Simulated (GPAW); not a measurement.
# A self-consistent single point of MnO2 (P4_2/mnm, 6 atoms in the cell) with GPAW

Computed with PBE, GPAW PAW datasets PBE (gpaw-data 1.0.1) (plane waves; GPAW).

Input:

```python
from ase import Atoms
from ase.units import GPa
from gpaw import GPAW, PW

atoms = Atoms(['Mn', 'Mn', 'O', 'O', 'O', 'O'],
              cell=[[4.444424, 0.000000, 0.000000],
                    [0.000000, 4.444424, 0.000000],
                    [0.000000, 0.000000, 2.895751]],
              scaled_positions=[[0.000000, 0.000000, 0.000000],
                                [0.500000, 0.500000, 0.500000],
                                [0.304920, 0.304920, 0.000000],
                                [0.695080, 0.695080, 0.000000],
                                [0.195080, 0.804920, 0.500000],
                                [0.804920, 0.195080, 0.500000]],
              pbc=True)

atoms.set_initial_magnetic_moments([4.0, 4.0, 0.0, 0.0, 0.0, 0.0])

calc = GPAW(spinpol=True,
            mode=PW(950),
            xc='PBE',
            kpts=(5, 5, 7),
            occupations={'name': 'methfessel-paxton', 'width': 0.272, 'order': 0},
            nbands=-12,
            convergence={'forces': 0.001},
            symmetry={'symmorphic': False, 'tolerance': 0.0005},
            maxiter=150)

atoms.calc = calc

energy = atoms.get_potential_energy()
print('Energy (eV):', round(energy, 6))
forces = atoms.get_forces()
print('Forces (eV/Ang):')
print(forces.round(5))
stress = atoms.get_stress()
print('Stress (GPa, Voigt):', (stress / GPa).round(4))
```

Output (repeated stretches shortened):

```
Input parameters:
  convergence: {forces: 0.001}
  kpts: [5 5 7]
  maxiter: 150
  mode: {ecut: 950.0,
         name: pw}
  nbands: -12
  occupations: {name: methfessel-paxton,
                order: 0,
                width: 0.272}
  spinpol: True
  symmetry: {symmorphic: False,
             tolerance: 0.0005}
  xc: PBE

species:
  Mn:
    name: Manganese
    Z: 25.0
    valence: 15
    core: 10
    charge: 0.0
    file: Mn.PBE.gz

    # Using partial waves for Mn as LCAO basis

  O:
    name: Oxygen
    Z: 8.0
    valence: 6
    core: 2
    charge: 0.0
    file: O.PBE.gz

    # Using partial waves for O as LCAO basis

Reference energy: -71191.585350  # eV

Spin-polarized calculation.
Initial magnetic moment: 8.000000

Convergence criteria:
 Maximum [total energy] change in last 3 cyles: 0.0005 eV / valence electron
 Maximum integral of absolute [dens]ity change: 0.0001 electrons / valence electron
 Maximum integral of absolute [eigenst]ate change: 4e-08 eV^2 / valence electron
 Maximum change in the atomic [forces] across last 2 cycles: 0.001 eV/Ang OR
Maximum error relative to the maximum force is below inf
 Maximum number of scf [iter]ations: 150

Symmetries present (total): 16
Symmetries with fractional translations: 8
175 k-points: 5 x 5 x 7 Monkhorst-Pack grid
24 k-points in the irreducible part of the Brillouin zone
       k-points in crystal coordinates                weights
   0:     0.00000000    0.00000000    0.00000000          1/175
   1:     0.00000000    0.00000000    0.14285714          2/175
   2:     0.00000000    0.00000000    0.28571429          2/175
   [... 7 lines left out ...]
          ...
  23:     0.40000000    0.40000000    0.42857143          8/175

Wave functions: Plane wave expansion
  Cutoff energy: 950.000 eV
  Number of coefficients (min, max): 3770, 3824
  Pulay-stress correction: 0.000000 eV/Ang^3 (de/decut=0.000000)

Occupation numbers: Methfessel-Paxton:
  width: 0.2720  # eV
  order: 0

Eigensolver

Densities:
  Coarse grid: 32*32*24 grid
  Fine grid: 64*64*48 grid
  Total Charge: 0.000000

Density mixing:
  Method: difference
  Backend: pulay
  Linear mixing parameter: 0.05
  old densities: 5
  Damping of long wavelength oscillations: 50

Hamiltonian:
  XC and Coulomb potentials evaluated on a 64*64*48 grid
  External potential:
    NoExternalPotential

XC parameters: PBE with 2 nearest neighbor stencil

Number of atoms: 6
Number of atomic orbitals: 42
Number of bands in calculation: 43
Number of valence electrons: 54
Bands to converge: occupied

Density initialized from atomic densities
  42 bands from LCAO basis set
  1 band from random numbers

Atomic positions and initial magnetic moments

Positions:
   0 Mn     0.000000    0.000000    0.000000    ( 0.0000,  0.0000,  4.0000)
   1 Mn     2.222212    2.222212    1.447876    ( 0.0000,  0.0000,  4.0000)
   2 O      1.355194    1.355194    0.000000    ( 0.0000,  0.0000,  0.0000)
   3 O      3.089230    3.089230    0.000000    ( 0.0000,  0.0000,  0.0000)
   4 O      0.867018    3.577406    1.447876    ( 0.0000,  0.0000,  0.0000)
   5 O      3.577406    0.867018    1.447876    ( 0.0000,  0.0000,  0.0000)

Unit cell:
           periodic     x           y           z      points  spacing
  1. axis:    yes    4.444424    0.000000    0.000000    32     0.1389
  2. axis:    yes    0.000000    4.444424    0.000000    32     0.1389
  3. axis:    yes    0.000000    0.000000    2.895751    24     0.1207

  Lengths:   4.444424   4.444424   2.895751
  Angles:   90.000000  90.000000  90.000000

Effective grid spacing dv^(1/3) = 0.1325

     iter     time        total  log10-change:         magmom
                         energy   eigst   dens  force
iter:   1 --:--:--   -55.226253                          +8.0040
iter:   2 --:--:--   -53.394230   -1.05  -1.06           +6.6012
iter:   3 --:--:--   -50.190248   -1.01  -1.13           +5.9951
iter:   4 --:--:--   -51.902651   -1.43  -1.52           +6.1705
iter:   5 --:--:--   -51.769753   -1.86  -1.24           +6.1025
iter:   6 --:--:--   -50.179911   -2.02  -1.52           +6.0248
iter:   7 --:--:--   -49.920899   -2.68  -1.84           +6.0433
iter:   8 --:--:--   -49.850173   -3.10  -2.04           +5.9979
iter:   9 --:--:--   -49.837765   -2.91  -2.35           +5.9571
iter:  10 --:--:--   -49.836864c  -3.72  -2.73           +5.9476
iter:  11 --:--:--   -49.837081c  -5.43  -3.24           +5.9562
iter:  12 --:--:--   -49.837086c  -5.42  -3.33           +5.9633
iter:  13 --:--:--   -49.837002c  -6.03  -3.33           +5.9653
iter:  14 --:--:--   -49.836856c  -5.46  -3.36           +5.9657
iter:  15 --:--:--   -49.836752c  -6.87  -3.74           +5.9653
iter:  16 --:--:--   -49.836778c  -8.09c -3.76           +5.9652
iter:  17 --:--:--   -49.836869c  -6.50  -3.76           +5.9650
iter:  18 --:--:--   -49.836807c  -6.32  -3.97           +5.9650
iter:  19 --:--:--   -49.836800c  -7.47c -4.39c          +5.9649
iter:  20 --:--:--   -49.836798c  -8.51c -4.38c -3.70c   +5.9649

Converged after 20 iterations.

Dipole moment: (0.000000, 0.000000, -0.000000) |e|*Ang

Total magnetic moment: (0.000000, 0.000000, 5.964857)
Local magnetic moments:
   0 Mn ( 0.000000,  0.000000,  2.702270)
   1 Mn ( 0.000000,  0.000000,  2.702270)
   2 O  ( 0.000000,  0.000000,  0.062273)
   3 O  ( 0.000000,  0.000000,  0.062273)
   4 O  ( 0.000000,  0.000000,  0.062273)
   5 O  ( 0.000000,  0.000000,  0.062273)

Energy contributions relative to reference atoms: (reference = -71191.585350)

Kinetic:        +37.493621
Potential:      -42.624404
External:        +0.000000
XC:             -45.835170
Entropy (-ST):   -0.034764
Local:           +1.146536
SIC:             +0.000000
--------------------------
Free energy:    -49.854180
Extrapolated:   -49.836798

Spin contamination: 0.097550 electrons
Showing only first 2 kpts
                      Up                     Down
 Kpt  Band  Eigenvalues  Occupancy  Eigenvalues  Occupancy
  0    25      4.30284    1.00000      6.48546    0.01656
  0    26      4.75343    1.00000      6.62182    0.00226
  0    27      4.75343    1.00000      6.62182    0.00226
  0    28      5.29197    0.99998      6.80331    0.00008

  1    25      4.32499    1.00000      6.63656    0.00177
  1    26      5.04691    1.00000      6.66103    0.00117
  1    27      5.08109    1.00000      7.04794    0.00000
  1    28      5.08109    1.00000      7.04794    0.00000

Fermi level: 6.07568

No gap
No difference between direct/indirect transitions
Energy (eV): -49.836798

Forces in eV/Ang:
  0 Mn   -0.00000    0.00000    0.00000
  1 Mn   -0.00000    0.00000    0.00000
  2 O     0.03436    0.03436    0.00000
  3 O    -0.03436   -0.03436    0.00000
  4 O    -0.03436    0.03436    0.00000
  5 O     0.03436   -0.03436    0.00000

Stress tensor:
    -0.017236     0.000000     0.000000
     0.000000    -0.017236     0.000000
     0.000000     0.000000    -0.010499
Stress (GPa, Voigt): [-2.7615 -2.7615 -1.6822  0.      0.      0.    ]
```

The run converged in 20 iterations. GPAW prints stress with tension positive.

The starting cell comes from a database of computed structures (which also holds hypothetical and non-ambient phases and stackings), without a prior relaxation at this level. Its lattice was rescaled by a random factor within 2.5 % of one. The magnetic order is the ferromagnetic one reached from the typed start; others were not searched systematically, and real rutile MnO2 orders as an antiferromagnetic helix at low temperature.

Cost on one core of a shared machine: roughly 3 min.
